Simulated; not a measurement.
Partial pair distribution functions of a relaxed model of amorphous W30N20, broadened by 0.06 Å; density 15.31 g/cm³. These are PBE, scalar-relativistic without spin-orbit coupling (plane waves to 420 eV, PAW) values and carry that method's errors. The usual formal charges leave 120 electrons over, and the model is metallic: its bands overlap at the Fermi energy.

A CHGNet melt-quench gave the starting glass, which DFT then relaxed. N atoms were pushed apart under 1.9 Å during the dynamics, to hinder bonds among them. The hot cell started wider than the set density and was brought back towards it in steps. It is the lowest in DFT energy of 2 quenches. It is a model cell: composition and starting density were chosen by hand, and all elements were melted together. No dispersion term was used. Its density started from a set value of 17.31 and ended at 15.31 g/cm³. Cooling (nominally 300 K/ps over its main leg) ran many orders faster than in experiment, which tends to leave more defects and strain. One small periodic cell is one sample of the glass; other quenches scatter about these values. Volume and shape were free in the relaxation. Stress components on the final sampling reach 0.5 GPa. On a 2×2×2 Γ-centred mesh force components of up to 0.48 eV/Å stay, since the relaxation ran on one k-point at (1/4, 1/4, 1/4).

| r (Å) | g W-W | g W-N | g N-N |
|---|---|---|---|
| 1.80 | 0.00 | 0.02 | 0.00 |
| 1.90 | 0.00 | 0.79 | 0.00 |
| 2.00 | 0.00 | 4.81 | 0.00 |
| 2.10 | 0.00 | 6.12 | 0.00 |
| 2.20 | 0.00 | 4.08 | 0.00 |
| 2.30 | 0.00 | 1.43 | 0.00 |
| 2.40 | 0.01 | 0.51 | 0.01 |
| 2.50 | 0.21 | 0.09 | 0.40 |
| 2.60 | 0.71 | 0.01 | 1.51 |
| 2.70 | 2.43 | 0.07 | 2.20 |
| 2.80 | 3.47 | 0.13 | 2.44 |
| 2.90 | 3.30 | 0.28 | 1.67 |
| 3.00 | 2.85 | 0.19 | 1.27 |
| 3.10 | 1.93 | 0.35 | 1.03 |
| 3.20 | 1.85 | 0.56 | 0.94 |
| 3.30 | 1.45 | 0.80 | 0.92 |
| 3.40 | 0.59 | 0.87 | 0.81 |
| 3.50 | 0.32 | 1.15 | 1.09 |
| 3.60 | 0.44 | 1.43 | 1.72 |
| 3.70 | 0.38 | 1.40 | 1.69 |
| 3.80 | 0.36 | 1.26 | 1.32 |
| 3.90 | 0.61 | 1.06 | 1.20 |
| 4.00 | 0.71 | 1.07 | 1.21 |
| 4.10 | 0.75 | 0.95 | 0.95 |
